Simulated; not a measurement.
**MoS2 in the 3R-MoS2 type structure (space group R3m, No. 160; layered, stacked along the Cartesian z axis)**

```cif
data_MoS2
_chemical_formula_sum 'Mo1 S2'
_space_group_name_H-M_alt 'P 1'
_space_group_IT_number 1
_cell_length_a 6.05864
_cell_length_b 6.05864
_cell_length_c 6.05864
_cell_angle_alpha 29.799
_cell_angle_beta 29.799
_cell_angle_gamma 29.799
loop_
_space_group_symop_operation_xyz
  'x, y, z'
loop_
_atom_site_label
_atom_site_type_symbol
_atom_site_fract_x
_atom_site_fract_y
_atom_site_fract_z
_atom_site_occupancy
Mo1 Mo 0.00004 0.00004 0.00004 1
S1 S 0.75647 0.75647 0.75647 1
S2 S 0.57679 0.57679 0.57679 1
```

Calculations: PBEsol-D3(BJ) (plane waves to 420 eV, PAW, spin-orbit coupling left out). k-mesh 12×12×12 (Γ-centred); smearing 0.05 eV (Fermi–Dirac).

```json
{
 "volume_per_atom": "16.21 Å³",
 "density": "5.47 g/cm³",
 "band_gap": "0.50 eV, indirect, T → Γ–S₀ (56 % along)",
 "hole_mass": "1.1 mₑ along k, 0.46 mₑ across",
 "total_energy": "-2223.778 eV/atom (σ→0; compares only within this code and set-up)"
}
```

Effective masses come from finite differences of ±0.01 Å⁻¹. Along k means along the line from Γ to the band edge. No phonon test of stability was made.

The program is a code for electronic structure.
